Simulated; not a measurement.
Start from PbS in the rock salt structure (space group Fm-3m, No. 225; a = 5.975 Å).

Calculations: DFT with r2SCAN, PAW potentials and a 500 eV plane-wave cutoff, scalar-relativistic without spin-orbit coupling.

For the base:

| Property | Value |
|---|---|
| Lattice parameter a | 5.975 Å |
| Gap character | direct at L |

It is then changed as follows: a hydrostatic pressure of 9 GPa.

### Question
Estimate the effect on the lattice parameter a.

### Answer
The lattice parameter a decreases by 0.236 Å, from 5.975 Å to 5.739 Å.

### Question
Estimate the effect on the gap character.

### Answer
The gap character remains direct at L.

### Question
How does this affect the hole mass?

### Answer
The hole mass at L falls from 0.232 mₑ along k and about 0.13 mₑ across to 0.059 mₑ along k and 0.083 mₑ across.

Spin-orbit coupling, missing from the scalar runs, narrows the gap of PbS at L. Under this pressure the scalar gap is only 0.16 eV, so the coupling could change the order of the band edges and the masses. Load acts through the strain it causes; cell and atoms are relaxed under it. Effective masses come from finite differences of ±0.01 Å⁻¹. Along k means along the line from Γ to the band edge. No phonon test of stability was made. The rock salt structure was kept under pressure, though real PbS turns orthorhombic well below 9 GPa.
